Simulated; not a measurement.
# Defect calculation: H interstitial in metastable 2H silicon carbide

The numbers are results of PBE, PAW (plane waves to 420 eV), not measurements. The supercell holds 96 host sites (3×2×2 repeats of the orthorhombic cell, which is twice the primitive hexagonal one), with a 2×2×2 shifted k-point sampling for the final energies. Site at the start: void with 1C3Si nearest. Finite-size correction: monopole term and site-potential alignment. Dielectric constants: PBE linear response of the host. Host gap at this level: 2.31 eV. These values are not converged in cell size to better than tenths of an eV. Levels are measured in PBE's own, too narrow, gap. Spin–orbit coupling is left out. Each state is the lowest found from its start.

Formation energies E_f are given with the Fermi level at the valence-band maximum. Chemical conditions: C-rich (Δμ(H) = -0.32 eV, bounded by CH4 molecule; only phases computed here count, gases as isolated molecules at 0 K); Si-rich (Δμ(H) = -0.22 eV, bounded by CH4 molecule; only phases computed here count, gases as isolated molecules at 0 K). Reference phases: H: H2 molecule in a box.

The name describes the start; the neighbours show where the added atom ended.

| charge | moment (μB) | largest move off a lattice site (Å) | neighbours of the added atom at the end (Å) | image correction with alignment (eV) | E_f, C-rich (eV) | E_f, Si-rich (eV) |
|---|---|---|---|---|---|---|
| +1 | not spin-polarised | 0.17 | C 1.12, Si 1.77, Si 1.78, C 2.23, C 2.24, Si 2.31, Si 2.44 | 0.21 | 1.66 | 1.56 |
| 0 | 1.0 | 0.03 | Si 1.92, Si 1.92, Si 1.92, C 2.13, C 2.13, C 2.13 | 0.00 | 3.13 | 3.03 |
| −1 | not spin-polarised | 0.12 | Si 1.78, Si 1.78, Si 1.78 | 0.16 | 3.85 | 3.75 |

Not the lowest form: the same atoms on another site or from another start ended lower, by 0.17 eV at charge +1. The levels below are those of this configuration alone.

Transition levels above the valence-band maximum: ε(+1/0) = 1.47 eV; ε(0/−1) = 0.72 eV. They stand in reverse order (negative U), so the neutral charge is not the lowest at any Fermi level, and this configuration goes straight from +1 to −1 between the two.

Flagged in the runs: a host whose relaxation on this sampling wasn't shown to rest.
